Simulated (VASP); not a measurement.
## GaP: transverse stress against strain

GaP (zinc blende, F-43m, 20.045 Å³/atom and stress up to 0.18 GPa in the relaxed cell, cube axes along x, y and z) under a strain ε along a cube axis (axis z), the other axes held. PBEsol in VASP (plane waves, PAW), 480 eV, 10×10×10 Γ-centred mesh, Gaussian smearing 0.05 eV; ions are relaxed, or left where forces stay under 0.02 eV/Å, within the symmetry of each cell. Stress is positive for a compressed cell.

Here s stands for strain and y for stress xx.

```
strain (%)  stress xx (GPa)
----------  ---------------
-1.50                  1.15
-1.00                  0.81
-0.50                  0.49
0.00                   0.18
0.50                  -0.12
1.00                  -0.40
1.50                  -0.68
3.00                      ?
```

Fit y against s with a straight line, and predict the withheld value at s = 3.00.

Means: s 0, y 0.204. About the means, the sum of products is -4.2600 and the sum of squares of s is 7.0000; the slope is their ratio. Least squares gives y = 0.204 - 0.6086·s. Residuals (row less fit): 0.033, -0.003, -0.018, -0.024, -0.020, 0.005, 0.029; standard error 0.026 (degrees of freedom: 5). The slope gives the elastic constant C12 = 60.9 ± 1.0 GPa (± standard error of the fit, which holds the terms cut off). At the withheld row, y = 0.204 - 0.6086 × 3.0 = -1.622 GPa. The calculation gives -1.43 GPa, 0.192 GPa above the prediction (7.4 % of the range of y in the table). The row lies outside the fitted rows, so this is an extrapolation. From the scatter of the fitted rows alone, a prediction at this place has a standard error of 0.040 GPa, so the miss is 4.8 times that.

A polynomial of degree 2 through the 12 other runs of the series gives -1.43 there, so most of the miss is curvature that the fit leaves out. Rows are the converged runs of the series near zero and its far end, less any whose ions stayed unrelaxed beside relaxed ones; series whose fitted rows scatter by over a few per cent of the range, as at a crossing or softening among them, aren't shown in this form. Most that stay on the fit to the last digits aren't either.
